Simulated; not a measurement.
We look at the energy of one form of GaAs over another. The value is E(A) − E(B), in meV per atom.

A: GaAs (rock salt, Fm-3m), 2 atoms in the cell; this is a structure built by hand that this text hasn't matched to a measured one, k-point mesh 12×12×12 on the run's own vectors.
```
GaAs
1.0
    0.00000     2.69688     2.69688
    2.69688     0.00000     2.69688
    2.69688     2.69688     0.00000
Ga As
1 1
Direct
  0.00000   0.00000   0.00000
  0.50000   0.50000   0.50000
```

B: GaAs (wurtzite, P6₃mc), 4 atoms in the cell; this is a cell whose start was taken from, or built on, an entry of a structure database, and that this text hasn't matched to a measured one, k-point mesh 12×12×6 on the run's own vectors.
```yaml
crystal:
  lattice:
    - [4.04925, 0.00000, 0.00000]
    - [-2.02462, 3.50675, 0.00000]
    - [0.00000, 0.00000, 6.67338]
  atoms:
    - { symbol: Ga, position: [0.33333, 0.66667, 0.99992] }
    - { symbol: Ga, position: [0.66667, 0.33333, 0.49992] }
    - { symbol: As, position: [0.33333, 0.66667, 0.37408] }
    - { symbol: As, position: [0.66667, 0.33333, 0.87408] }
```

Computed with an electronic-structure code (plane waves, PAW), the program's default PAW set, cutoff 420 eV. The structures are at rest with PBE. Neutral cells; Fermi-Dirac smearing of at most 0.05 eV in the solids, energies taken to zero width. A dispersion term (D3(BJ), or D4 for r2SCAN) was computed beside these levels and is taken off wherever the name lacks it. No zero-point or thermal terms. No phonons were computed, so the higher form may be unstable once its symmetry is let go.

**Question.** Estimate the value that PBE returns for this input.

**Answer.** 315 meV/atom for A less B, so GaAs (wurtzite, P6₃mc) (B) lies lower.

The program is a quantum-chemistry and plane-wave code.
